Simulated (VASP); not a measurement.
HfO2: stress against strain

HfO2 (fluorite, Fm-3m, 10.876 Å³/atom and stress up to 0.25 GPa in the relaxed cell, cube axes along x, y and z) under a strain ε along a cube axis (axis z), the other axes held. PBE in VASP (plane waves, PAW), 600 eV, 10×10×10 Γ-centred mesh, Gaussian smearing 0.05 eV; ions are relaxed, or left where forces stay under 0.02 eV/Å, within the symmetry of each cell. Stress is positive for a compressed cell.

Here s stands for strain and y for stress zz.

| strain (%) | stress zz (GPa) |
|---|---|
| -1.50 | 8.49 |
| -1.00 | 5.51 |
| -0.50 | 2.60 |
| 0.00 | -0.25 |
| 0.50 | -3.04 |
| 1.00 | -5.76 |
| 1.50 | -8.43 |
| 3.00 | ? |

Taking a straight line for y over the 7 complete rows: Means: s 0, y -0.126. About the means, the sum of products is -39.470 and the sum of squares of s is 7.0000; the slope is their ratio. Least squares gives y = -0.126 - 5.6386·s. Residuals (row less fit): 0.158, -0.003, -0.093, -0.124, -0.095, 0.005, 0.154; standard error 0.128 (degrees of freedom: 5). The slope gives the elastic constant C11 = 564 ± 5 GPa (± standard error of the fit, which holds the terms cut off).

### Question
What does the fit predict for y at s = 3.00, and how far is the calculated value from it?

### Answer
y = -0.126 - 5.6386 × 3.0 = -17.042 GPa. The calculation gives -16.11 GPa, 0.932 GPa above the prediction (3.8 % of the range of y in the table). The row lies outside the fitted rows, so this is an extrapolation. From the scatter of the fitted rows alone, a prediction at this place has a standard error of 0.199 GPa, so the miss is 4.7 times that.

A polynomial of degree 2 through the 12 other runs of the series gives -16.07 there, so most of the miss is curvature that the fit leaves out. The primitive cell can neither tilt nor turn polar against its symmetry, as such crystals can under strain. HfO2 is here the high-temperature cubic form, which is unstable at 0 K; the monoclinic form is the stable one. Rows are the converged runs of the series near zero and its far end; series whose fitted rows scatter by over a few per cent of the range, as at a crossing or softening among them, aren't shown in this form, nor equations of state whose B0' disagrees with the runs' pressures. Most that stay on the fit to the last digits aren't either.
